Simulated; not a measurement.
A working input for the (111) slab of CuZn (cut from a parent of space group no. 221; 10 atoms in the cell) (DFT, PBE, plane waves, PAW files):

Input:
```yaml
crystal:
  lattice:
    - [4.218238, 0.000000, 0.000000]
    - [2.109119, 3.653101, 0.000000]
    - [0.000000, 0.000000, 23.664300]
  atoms:
    - { symbol: Zn, position: [0.202209, 0.523896, 0.338062] }
    - { symbol: Zn, position: [0.868876, 0.190562, 0.410035] }
    - { symbol: Zn, position: [0.535542, 0.857229, 0.482005] }
    - { symbol: Zn, position: [0.202209, 0.523896, 0.553978] }
    - { symbol: Zn, position: [0.868876, 0.190562, 0.625951] }
    - { symbol: Cu, position: [0.535542, 0.857229, 0.374049] }
    - { symbol: Cu, position: [0.202209, 0.523896, 0.446018] }
    - { symbol: Cu, position: [0.868876, 0.190562, 0.517991] }
    - { symbol: Cu, position: [0.535542, 0.857229, 0.589965] }
    - { symbol: Cu, position: [0.202209, 0.523896, 0.661938] }
kpoints:
  mp_grid: { grid: [7, 7, 1] }
hamiltonian:
  xc: pbe
  pseudopotentials: { paw: { folder: ./paw }, kind: paw }
scf:
  occupations: { method: gaussian, width: 0.2 }
output:
  forces: true
  eigenvalues: true
  stress: true
```

The run converged in 15 iterations: free energy E − TS (on the zero of these files) -49719.0766 eV; Fermi level (on the code's own zero) 2.33 eV; pressure averaged over the cell with its vacuum -1.35 GPa; largest force (vector length) 0.913 eV/Å. Each of these slips is then made, one at a time:

(1)
```diff
+  convergence: { dr2_threshold: 1.0e+00 eV }
```

(2)
Cartesian positions in Å typed under `position`, which reads them as fractional

Task: Predict the outcome of each change.

Result: 
(1) A convergence threshold that is too loose. The run met this loose threshold after 5 iterations and ended without an error, but with a warning that the threshold is loose for forces; against the sound input the free energy rises by 3.7 meV/atom and the largest force hardly changes (0.913 to 0.907 eV/Å).

(2) Fractional and Cartesian coordinates mixed up. The run converged in 18 iterations without an error; against the sound input the free energy rises by 4.44 eV/atom and the largest force goes from 0.913 to 66.90 eV/Å.

The starting cell has typed, rounded lattice constants, without a prior relaxation at this level. The slab is cut from that crystal, and its faces are unrelaxed. Its lattice was rescaled in the plane by a random factor within 2.5 % of one. Spin polarisation is off. The two faces of this cut differ, and no dipole correction was used.

Left out of this page: 2 runs of the series outside the window shown, repeating another row's setting, or not comparable; 1 run of the series stopped by limits of time or memory.
